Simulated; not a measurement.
Consider TiO2 in the anatase structure (space group I4_1/amd, No. 141; a = 3.770 Å, c = 9.552 Å).

Now apply this change: a hydrostatic pressure of 30 GPa.

Levels (PAW): PBEsol (420 eV, no SOC); PBEsol+SOC (420 eV, noncollinear with spin-orbit coupling).

The geometry is relaxed with PBEsol.

```
Property                                             Value
--------------------------  ------------------------------
PBEsol smallest direct gap                         2.38 eV
PBEsol band gap                                    1.73 eV
PBEsol gap character        indirect, Γ–X (94 % along) → Γ
PBEsol pressure                                  30.00 GPa
```

Question: How does going to PBEsol+SOC change the smallest direct gap, band gap, gap character and pressure?

Answer: The smallest direct gap drops by 0.01 eV (2.38 eV → 2.37 eV); the band gap is still 1.73 eV; the gap character remains indirect, Γ–X (94 % along) → Γ; the pressure remains 30.00 GPa.

Single points use the geometry relaxed with PBEsol. Differences between runs with and without spin-orbit coupling are approximate. Load acts through the strain it causes; cell and atoms are relaxed under it. No phonon test of stability was made. No other phases were tried under pressure. The runs without spin-orbit coupling are not spin-polarised.
